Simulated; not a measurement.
This concerns the surface energy of the Rh(111) slab, the mean of its two faces. Reaction: 5 Rh (fcc) → cell A.

A: a slab of Rh (fcc, Fm-3m) cut along (111), 5 atoms, hexagonal cell of 2.71 Å (6.4 Å²), symmetry P-3m1 within 0.02 Å, 8.8 Å thick under 16 Å of vacuum, in-plane vectors held at the crystal's; planes from bottom to top: Rh × 5; all atoms within 0.5 Å of the crystal's sites, in a cell too small to show a reconstruction; spin state with PBE: run without spin.

The program with PAW potentials; structures come from PBE relaxations, nuclei static, no net charge. The program runs with its PAW set soft_1. Other levels take these structures. The lattices are those relaxed with PBE, so at other levels the solids can be strained, which adds to the spread. A dispersion term (D3(BJ), or D4 for r2SCAN) was computed beside these levels and is taken off wherever the name lacks it.

Measured surface energy, not of this face alone: 2.70 J/m² (liquid surface tension extrapolated to 0 K by a phenomenological method; average over faces; as tabulated in Patra and co-workers, 2017, arXiv:1702.08515). It is no value for one ideal face, so it sets the scale and ranks no level.

**Question.** What do the levels (PBE, LDA, PBEsol, RPBE, r2SCAN) give beside the measured value?

**Answer.** 
```
Functional  computed (J/m²)  computed less measured
----------  ---------------  ----------------------
PBE                    2.05                   -0.65
LDA                    2.63                   -0.07
PBEsol                 2.45                   -0.25
RPBE                   1.80                   -0.90
r2SCAN                 2.27                   -0.43
```

The levels shown span 0.83 J/m², from RPBE (1.80) to LDA (2.63).
